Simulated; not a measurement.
Consider Sr$_{3}$Ru$_{2}$O$_{7}$ (space group I4/mmm, No. 139; a = 3.844 Å, c = 20.663 Å).

Calculations: DFT with PBEsol, PAW potentials and a 420 eV plane-wave cutoff, no SOC.

Before the change:

| Quantity | Result |
|---|---|
| Density | 6.28 g/cm³ |
| c/a ratio | 5.376 |

Perturbation: cell and atoms relaxed at a pressure of 0.7 GPa.

Problem. How does this affect the density and c/a ratio?

Solution. The density rises by 0.027 g/cm³, from 6.28 g/cm³ to 6.30 g/cm³; the c/a ratio shrinks by 0.003, from 5.376 to 5.373.

Load acts through the strain it causes; cell and atoms are relaxed under it. The I4/mmm cell is the idealised structure with unrotated RuO₆ octahedra, and the relaxation kept this symmetry; in the real crystal the octahedra are rotated about c, which can change the response to pressure. Dynamical stability was not tested. No Hubbard U is applied, and correlation can decide whether such a compound is a metal. All final runs are without spin polarisation.
